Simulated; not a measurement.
Consider this model of molten germanium (Ge₄₈). The frame is taken from the liquid, at a set temperature of 1400 K (mean kinetic temperature of the stretch 1317 K), run with the CHGNet potential and a short-range wall. The volume is set by the preparation, not predicted. It is a model cell: composition and starting density were chosen by hand, and all elements were melted together. Levels lie close to the Fermi energy in this frame, and no moments were tried. The stretch lasted under a few ps.

```
CELL_PARAMETERS angstrom
     10.41312     0.00000     0.00000
      0.00000    10.41312     0.00000
      0.00000     0.00000    10.41312
ATOMIC_POSITIONS crystal
  Ge 0.58118 0.28383 0.23674
  Ge 0.02639 0.24338 0.12038
  Ge 0.67273 0.12401 0.54607
  Ge 0.81726 0.34498 0.26956
  Ge 0.34574 0.11271 0.86908
  Ge 0.46815 0.37518 0.99528
  Ge 0.43032 0.05586 0.24883
  Ge 0.13703 0.34370 0.93127
  Ge 0.52188 0.83225 0.33906
  Ge 0.66157 0.44808 0.72533
  Ge 0.89872 0.35361 0.85491
  Ge 0.19741 0.84936 0.53611
  Ge 0.38686 0.47005 0.25789
  Ge 0.27901 0.42334 0.46347
  Ge 0.28254 0.21045 0.08339
  Ge 0.87472 0.07515 0.00384
  Ge 0.29677 0.59842 0.69300
  Ge 0.12473 0.55030 0.06257
  Ge 0.00080 0.11469 0.68648
  Ge 0.70128 0.69942 0.85803
  Ge 0.53427 0.74290 0.60812
  Ge 0.77022 0.61651 0.28628
  Ge 0.24966 0.76790 0.24615
  Ge 0.84127 0.82358 0.66983
  Ge 0.24721 0.25209 0.71805
  Ge 0.46426 0.68548 0.13726
  Ge 0.47733 0.18921 0.44907
  Ge 0.71013 0.87165 0.46647
  Ge 0.95788 0.70495 0.98819
  Ge 0.59541 0.15021 0.03898
  Ge 0.58057 0.90560 0.80390
  Ge 0.69584 0.84930 0.06917
  Ge 0.96005 0.58557 0.48232
  Ge 0.62618 0.58711 0.46590
  Ge 0.05094 0.89148 0.88385
  Ge 0.05747 0.97394 0.20721
  Ge 0.46396 0.35648 0.60962
  Ge 0.09082 0.41018 0.34770
  Ge 0.77005 0.46162 0.04783
  Ge 0.82333 0.26869 0.59076
  Ge 0.92347 0.56085 0.75176
  Ge 0.37074 0.59894 0.94073
  Ge 0.56309 0.14357 0.77149
  Ge 0.29967 0.86271 0.90739
  Ge 0.35349 0.03071 0.54818
  Ge 0.11085 0.71297 0.72634
  Ge 0.93461 0.84976 0.38359
  Ge 0.09108 0.00718 0.45776
```

Method: PBE, scalar-relativistic without spin-orbit coupling (plane waves to 420 eV, PAW). Sampling: one k-point at (1/4, 1/4, 1/4); Fermi-Dirac width 0.1 eV; no spin polarisation. One k-point is coarse where levels lie close to the Fermi energy, as here: forces can move by some tenths of an eV/Å on a denser mesh.

### Question
What static pressure (without the ions' kinetic part) does the frame have on this sampling and cutoff?

### Answer
1.05 GPa

### Question
What forces act on the atoms?

### Answer

| atom | Fx | Fy | Fz |
|---|---|---|---|
| Ge1 | -0.04 | 0.71 | 0.45 |
| Ge2 | -0.73 | -0.30 | 0.92 |
| Ge3 | -0.65 | -2.86 | -0.43 |
| Ge4 | 0.14 | 0.17 | 0.10 |
| Ge5 | 0.02 | -1.50 | 0.79 |
| Ge6 | 0.14 | 0.00 | 0.31 |
| Ge7 | -0.23 | -0.04 | -0.54 |
| Ge8 | 0.01 | 0.58 | -0.91 |
| Ge9 | -1.08 | 0.14 | -0.52 |
| Ge10 | 0.43 | -0.04 | 0.12 |
| Ge11 | -0.53 | -1.52 | 0.56 |
| Ge12 | 2.11 | -3.93 | 1.00 |
| Ge13 | 0.70 | 0.28 | -0.80 |
| Ge14 | 0.98 | 0.53 | 1.26 |
| Ge15 | 0.64 | -0.08 | 0.73 |
| Ge16 | 0.03 | -0.35 | 0.17 |
| Ge17 | 2.22 | -0.87 | -0.14 |
| Ge18 | 0.94 | 0.02 | 0.69 |
| Ge19 | 0.45 | 0.06 | -0.02 |
| Ge20 | 0.36 | -0.74 | 0.24 |
| Ge21 | -0.99 | 0.67 | 0.89 |
| Ge22 | 0.86 | 0.07 | -0.63 |
| Ge23 | -0.21 | 0.31 | -0.06 |
| Ge24 | 0.35 | -0.03 | 0.51 |
| Ge25 | -0.93 | 0.42 | -0.94 |
| Ge26 | 0.53 | 0.10 | 0.80 |
| Ge27 | 0.18 | 0.57 | -1.91 |
| Ge28 | 0.57 | 1.06 | 0.47 |
| Ge29 | -1.04 | -0.58 | 0.30 |
| Ge30 | 0.32 | -0.88 | -0.60 |
| Ge31 | -0.29 | -0.21 | 0.08 |
| Ge32 | 0.12 | 0.29 | 0.14 |
| Ge33 | -0.41 | 0.24 | -0.24 |
| Ge34 | -0.19 | -1.47 | 0.18 |
| Ge35 | 0.09 | 1.33 | -0.21 |
| Ge36 | 0.16 | -0.04 | -0.59 |
| Ge37 | -0.54 | 0.72 | 0.76 |
| Ge38 | -1.67 | 0.17 | -1.36 |
| Ge39 | -0.29 | 0.10 | -0.20 |
| Ge40 | 2.17 | 2.11 | 0.48 |
| Ge41 | -0.27 | 1.08 | -0.86 |
| Ge42 | -1.20 | -0.23 | -0.77 |
| Ge43 | 0.58 | 0.45 | 0.20 |
| Ge44 | 0.09 | -0.07 | -0.12 |
| Ge45 | -0.60 | -0.79 | 1.29 |
| Ge46 | -1.09 | 1.19 | 0.04 |
| Ge47 | -0.50 | -1.30 | -0.56 |
| Ge48 | -1.69 | 4.49 | -1.08 |
(forces in eV/Å)
